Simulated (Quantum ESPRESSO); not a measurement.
Input and output of a zone-centre phonon calculation for ZnPd (P4/mmm, 2 atoms in the cell) (Quantum ESPRESSO).

Method: LDA (PZ), GBRV 1.5 ultrasoft (LDA) pseudopotentials (plane waves; Quantum ESPRESSO 7.5).

```xyz
2
Lattice="2.8991 0.0000 0.0000 0.0000 2.8991 0.0000 0.0000 0.0000 3.3460" Properties=species:S:1:pos:R:3 pbc="T T T"
Zn     1.4496     1.4496     1.6730
Pd     0.0000     0.0000     0.0000
```

Reference input (self-consistent single point, DFT, PBEsol, plane waves, GBRV 1.5 ultrasoft (PBESOL) pseudopotentials): ecutwfc = 50 Ry; ecutrho = 400 Ry; occupations = smearing; smearing = methfessel-paxton; degauss = 0.019992 Ry; potentials = {Zn: zn_pbesol_v1.uspp.F.UPF, Pd: pd_pbesol_v1.4.uspp.F.UPF}; K_POINTS = automatic 9 9 8 0 0 0; conv_thr = 1e-10 Ry; mixing_beta = 0.7. This run's input differs from it in these lines:

```diff
@@ -13,4 +13,4 @@
  ntyp = 2
- ecutwfc = 50
- ecutrho = 400
+ ecutwfc = 35
+ ecutrho = 280
  occupations = 'smearing'
@@ -24,4 +24,4 @@
 ATOMIC_SPECIES
-Zn    65.3800  zn_pbesol_v1.uspp.F.UPF
-Pd   106.4200  pd_pbesol_v1.4.uspp.F.UPF
+Zn    65.3800  zn_lda_v1.uspp.F.UPF
+Pd   106.4200  pd_lda_v1.4.uspp.F.UPF
 CELL_PARAMETERS {alat}
```

After the self-consistent run, ph.x computes the dynamical matrix at Γ (tr2_ph = 1e-14, fildyn = 'dyn.G'; its input and output are not shown). 

Step 2 (dynmat.x), which reads that matrix:

```fortran
&INPUT
 fildyn = 'dyn.G'
 asr = 'crystal'
/
```

The program printed (abridged):

Output of step 1:

```
     Self-consistent Calculation

     iteration #  1     ecut=    35.00 Ry     beta= 0.70

     negative rho (up, down):  7.741E-02 0.000E+00

     total energy              =    -659.36479738 Ry
     estimated scf accuracy    <       1.39746475 Ry

     iteration #  2     ecut=    35.00 Ry     beta= 0.70

     negative rho (up, down):  7.853E-02 0.000E+00

     total energy              =    -659.78734266 Ry
     estimated scf accuracy    <       1.97126446 Ry

     iteration #  3     ecut=    35.00 Ry     beta= 0.70

     negative rho (up, down):  7.857E-02 0.000E+00

     total energy              =    -660.11055645 Ry
     estimated scf accuracy    <       0.03310629 Ry

   [... 5 blocks of this kind left out ...]

     iteration #  9     ecut=    35.00 Ry     beta= 0.70

     negative rho (up, down):  7.917E-02 0.000E+00

     total energy              =    -660.11877261 Ry
     estimated scf accuracy    <          5.6E-09 Ry

     iteration # 10     ecut=    35.00 Ry     beta= 0.70

     negative rho (up, down):  7.917E-02 0.000E+00
     End of self-consistent calculation

     the Fermi energy is    17.1519 ev

!    total energy              =    -660.11877261 Ry
     estimated scf accuracy    <          7.1E-11 Ry
     smearing contrib. (-TS)   =      -0.00011757 Ry
     internal energy E=F+TS    =    -660.11865504 Ry

     convergence has been achieved in  10 iterations

     negative rho (up, down):  7.917E-02 0.000E+00

     Forces acting on atoms (cartesian axes, Ry/au):

     atom    1 type  1   force =     0.00000000    0.00000000    0.00000000
     atom    2 type  2   force =     0.00000000    0.00000000    0.00000000

     Total force =     0.000000     Total SCF correction =     0.000000

     negative rho (up, down):  7.917E-02 0.000E+00
          total   stress  (Ry/bohr**3)                   (kbar)     P=     -154.08
  -0.00106336   0.00000000   0.00000000         -156.43        0.00        0.00
   0.00000000  -0.00106336   0.00000000            0.00     -156.43        0.00
   0.00000000   0.00000000  -0.00101548            0.00        0.00     -149.38

   JOB DONE.
```

Output of step 2:

```
     diagonalizing the dynamical matrix ...

 q =      0.00000000     0.00000000     0.00000000
 **************************************************************************
     freq (    1) =      -0.000000 [THz] =      -0.000002 [cm-1]
 (  0.000000   0.000000    -0.706307   0.000000     0.033625   0.000000   )
 (  0.000000   0.000000    -0.706307   0.000000     0.033625   0.000000   )
     freq (    2) =       0.000000 [THz] =       0.000000 [cm-1]
 (  0.000000   0.000000    -0.033625   0.000000    -0.706307   0.000000   )
 (  0.000000   0.000000    -0.033625   0.000000    -0.706307   0.000000   )
     freq (    3) =       0.000000 [THz] =       0.000002 [cm-1]
 ( -0.707107   0.000000     0.000000   0.000000     0.000000   0.000000   )
 ( -0.707107   0.000000     0.000000   0.000000     0.000000   0.000000   )
     freq (    4) =       4.879698 [THz] =     162.769206 [cm-1]
 ( -0.852048   0.000000     0.000000   0.000000     0.000000   0.000000   )
 (  0.523463   0.000000     0.000000   0.000000     0.000000   0.000000   )
     freq (    5) =       4.879698 [THz] =     162.769206 [cm-1]
 (  0.000000   0.000000     0.852048   0.000000     0.000000   0.000000   )
 (  0.000000   0.000000
     Polarizability (A^3 units)
     multiply by 1.000000 for Clausius-Mossotti correction
         0.000000    0.000000    0.000000
         0.000000    0.000000    0.000000
         0.000000    0.000000    0.000000

     IR activities are in (D/A)^2/amu units

# mode   [cm-1]    [THz]      IR
    1     -0.00   -0.0000    0.0000
    2      0.00    0.0000    0.0000
    3      0.00    0.0000    0.0000
    4    162.77    4.8797    0.0000
    5    162.77    4.8797    0.0000
    6    189.66    5.6859    0.0000

   JOB DONE.
```

The run converged in 10 iterations. 

Summary of the result:
- Free energy E − TS = -8981.3734 eV
- Fermi level (on the code's own zero) = 17.15 eV
- Pressure = -15.41 GPa
- Zone-centre frequencies (cm⁻¹; negative means imaginary) = 0, 0, 0, 163, 163, 190

The starting cell comes from a database of published, mostly measured structures (it also holds non-ambient and calculated ones), without a prior relaxation at this level. Spin polarisation is off. The zero polarizability and IR activities are placeholders: ZnPd is a metal, for which no dielectric response or Born charges are computed, so they don't show that the modes are IR-inactive by symmetry. The pressure of about -15 GPa shows that the cell isn't relaxed at this level, but part of it may be Pulay stress from the low cutoff of 35 Ry.
